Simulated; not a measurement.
Levels about the gap of amorphous Si10B20O50 (80 atoms in a cell of 1220 Å³, 1.76 g/cm³; zone centre alone, so wide bands show as single levels with stretches between that a denser mesh fills), at the geometry that PBE relaxed, where it gives 0.0 GPa on a denser mesh. The participation number counts the atoms over which a state spreads; weights are charges in smoothed Voronoi cells. The levels come from a single point, so bond lengths are those of that geometry. Method of the levels: PBE, scalar-relativistic without spin-orbit coupling. Sampling: the zone centre alone; Fermi-Dirac width 0.02 eV; no spin polarisation.

It comes from a melt-quench run on a machine-learned potential (CHGNet), relaxed afterwards by DFT. O atoms were pushed apart under 1.9 Å during the dynamics, to hinder bonds among them. The hot cell started wider than the set density and was brought back towards it in steps. It is the lowest in DFT energy of 2 quenches. It is a model cell: composition and starting density were chosen by hand, and all elements were melted together. No dispersion term was used. Its density started from a set value of 2.05 and ended at 1.76 g/cm³. The quench (nominally 240 K/ps over its main leg) was far faster than any real one, so the model tends to hold more defects than a real film. Values belong to this one cell and scatter from quench to quench. Volume and shape were free in the relaxation.

| E - E(highest filled), eV | filling | participation number | largest on | weight O | weight B | weight Si |
|---|---|---|---|---|---|---|
| -0.36 | filled | 28.5 | O, 2 neighbours | 0.94 | 0.04 | 0.01 |
| -0.29 | filled | 14.9 | O, 2 neighbours | 0.94 | 0.04 | 0.02 |
| -0.25 | filled | 27.5 | O, 2 neighbours | 0.95 | 0.04 | 0.01 |
| -0.22 | filled | 22.4 | O, 2 neighbours | 0.94 | 0.04 | 0.01 |
| -0.13 | filled | 15.9 | O, 2 neighbours | 0.95 | 0.05 | 0.01 |
| -0.04 | filled | 15.0 | O, 2 neighbours | 0.95 | 0.03 | 0.01 |
| 0.00 | filled | 14.0 | O, 2 neighbours | 0.95 | 0.04 | 0.01 |
| 5.54 | empty | 69.5 | O, 2 neighbours | 0.72 | 0.19 | 0.08 |
| 6.20 | empty | 18.1 | B, 3 neighbours | 0.33 | 0.65 | 0.02 |
| 6.27 | empty | 9.0 | B, 3 neighbours | 0.33 | 0.63 | 0.04 |
| 6.43 | empty | 14.2 | B, 3 neighbours | 0.33 | 0.65 | 0.02 |
| 6.56 | empty | 24.8 | B, 3 neighbours | 0.38 | 0.59 | 0.03 |
| 6.75 | empty | 19.7 | B, 3 neighbours | 0.36 | 0.59 | 0.05 |
| 6.84 | empty | 30.8 | B, 3 neighbours | 0.46 | 0.49 | 0.05 |

Most localised among these is the empty level at +6.27 eV, spread over about 9 atoms and largest on a B atom, which has 3 neighbours (O 1.36 Å, O 1.37 Å, O 1.38 Å).
